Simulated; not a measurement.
Take Ru in the hcp (Mg type) structure (space group P6_3/mmc, No. 194; relaxed with 0.1 eV smearing) as the base.

```
Ru
1.0
    2.72191     0.00000     0.00000
   -1.36096     2.35725     0.00000
    0.00000     0.00000     4.29398
Ru
2
Cartesian
  1.36096   0.78575   3.22049
  0.00000   1.57150   1.07350
```

Cartesian axes are those of the cell as printed.

Computed with PBE, no spin-orbit coupling.

The change: uniaxial strain ε_xx = −1.00 %, all other strain components held at zero; the atoms relax in the strained cell.

**Question.** Predict the stress tensor and what it implies for the stiffness.

**Answer.** Stress of the strained cell less that of the base (GPa, compression positive):
```
    5.9     0.0     0.0
    0.0     1.9     0.0
    0.0     0.0     1.7
```

Then −Δσ_ii/ε with ε = -0.0100 gives relaxed-ion elastic constants: C11 ≈ 590 GPa, C12 ≈ 186 GPa and C13 ≈ 174 GPa.

No phonon test of stability was made. All final runs are without spin polarisation.
